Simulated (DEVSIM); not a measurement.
System: Al/Ta2O5/p-Si capacitor, at 250 K.

```
layer (left to right)  material  thickness (nm)  Na (cm⁻³)
---------------------  --------  --------------  ---------
1                         Ta2O5            3.20          -
2                            Si            5500     1.1e16
```

Metal gate on the left, work function 4.1 eV. Fixed charge at the semiconductor interface -7e11 cm⁻² (in units of +e); interface traps 3.4e10 cm⁻² eV⁻¹, uniform in energy, neutral level at 0.7 of the gap above the valence band.

The device is made up for the run: typed textbook-type constants, with dimensions and the other settings drawn at random. Values at 300 K; Nc and Nv go as T^1.5, mobilities as T to minus their exponent, the gap by Varshni's rule with the affinity fixed.

```tsv
parameter	Ta2O5	Si
gap (eV)	4.4	1.124
affinity (eV)	3.3	4.05
permittivity	24	11.7
Nc (cm⁻³)	-	2.86e19
Nv (cm⁻³)	-	3.1e19
Varshni α (eV/K)	-	0.000473
Varshni β (K)	-	636
```

Model (solved in DEVSIM): 1D Poisson equation in equilibrium, Boltzmann statistics, complete ionisation; no quantum confinement or tunnelling. Metal contacts follow the ideal Schottky-Mott rule: no Fermi-level pinning, no interface dipoles.

Base results: capacitance of the dielectric stack (μF/cm²) 6.64; minimum of the low-frequency capacitance (μF/cm²) 0.0422; threshold voltage (band bending 2φF) (V) -0.09; flat-band voltage (V) -0.90.

What follows from this one change: interface trap density 3.4e+10 → 1e+10 cm^-2 eV^-1?

capacitance of the dielectric stack little changed (6.64 μF/cm²); minimum of the low-frequency capacitance 0.0422 → 0.0384 μF/cm²; threshold voltage (band bending 2φF) little changed (-0.09 V); flat-band voltage little changed (-0.90 V).

What follows from this one change: Ta2O5 thickness 0.0032 → 0.0038 μm?

capacitance of the dielectric stack 6.64 → 5.59 μF/cm²; minimum of the low-frequency capacitance little changed (0.0422 μF/cm²); threshold voltage (band bending 2φF) little changed (-0.08 V); flat-band voltage little changed (-0.90 V).

What follows from this one change: substrate doping 1.1e+16 → 2.2e+16 cm^-3?

capacitance of the dielectric stack little changed (6.64 μF/cm²); minimum of the low-frequency capacitance 0.0422 → 0.0566 μF/cm²; threshold voltage (band bending 2φF) -0.09 → -0.07 V; flat-band voltage -0.90 → -0.92 V.
